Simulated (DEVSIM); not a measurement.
Device: TiN/ZrO2/p-GaAs capacitor, at 300 K.

| layer (left to right) | material | thickness (nm) | Na (cm⁻³) |
|---|---|---|---|
| 1 | ZrO2 | 2.20 | - |
| 2 | GaAs | 13000 | 2.6e15 |

Metal gate on the left, work function 4.7 eV. Fixed charge at the semiconductor interface 1.2e10 cm⁻² (in units of +e); no interface traps.

This is a model device: material constants are rounded textbook-type values typed into the input, and sizes, dopings and lifetimes were drawn at random. Values at 300 K; Nc and Nv go as T^1.5, mobilities as T to minus their exponent, the gap by Varshni's rule with the affinity fixed.

```csv
parameter,ZrO2,GaAs
gap (eV),5.7,1.424
affinity (eV),2.6,4.07
permittivity,25,12.9
Nc (cm⁻³),-,4.7e17
Nv (cm⁻³),-,9e18
Varshni α (eV/K),-,0.000541
Varshni β (K),-,204
```

Model (solved in DEVSIM): 1D Poisson equation in equilibrium, Boltzmann statistics, complete ionisation; no quantum confinement or tunnelling. Metal contacts follow the ideal Schottky-Mott rule: no Fermi-level pinning, no interface dipoles.

The temperature was swept, all else fixed.

```
temperature (K)  threshold voltage (band bending 2φF) (V)  flat-band voltage (V)  minimum of the low-frequency capacitance (μF/cm²)
---------------  ----------------------------------------  ---------------------  -------------------------------------------------
250                                                  0.53                  -0.65                                             0.0153
300                                                  0.50                  -0.58                                             0.0161
350                                                  0.47                  -0.52                                             0.0174
400                                                  0.44                  -0.45                                             0.0185
450                                            (withheld)                  -0.38                                         (withheld)
500                                                  0.38                  -0.31                                             0.0228
```

Complete the blanks.


- 450, threshold voltage (band bending 2φF) (V): 0.41
- 450, minimum of the low-frequency capacitance (μF/cm²): 0.0204
